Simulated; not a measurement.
# Band gap of fluorite ZrO₂ (high-temperature phase) at several levels of theory

No measured value is used here.

PBEsol-D3(BJ) and r²SCAN-D4 are each at their own relaxed cell (10.66 and 10.92 Å³/atom), the three hybrids at one published first-principles cell (10.99 Å³/atom).

Question: Put these levels in order of the band gap that they give for fluorite ZrO₂ (high-temperature phase), smallest first: HSE06+SOC, PBE0+SOC, PBEsol-D3(BJ), r²SCAN-D4, r²SCAN0.

Answer: PBEsol-D3(BJ) (3.37 eV), r²SCAN-D4 (3.90 eV), HSE06+SOC (4.98 eV), PBE0+SOC (5.73 eV), r²SCAN0 (6.12 eV)

Computed values are for a static lattice. Spin–orbit coupling is included only where a level's name says +SOC; with heavier elements it mostly lowers gaps and can invert bands.  PBE0+SOC, r²SCAN-D4, PBEsol-D3(BJ), HSE06+SOC, r²SCAN0: symmetry holds this phase in the static calculation, where it need not be a minimum. The hybrids' values are at the published first-principles cell; r²SCAN-D4 at the level's own relaxed cell; PBEsol-D3(BJ) at the level's own relaxed cell. Cutoffs and k meshes differ between the levels. The program's density-functional and Hartree–Fock values are scalar-relativistic unless marked +SOC, with PAW data made under PBE.
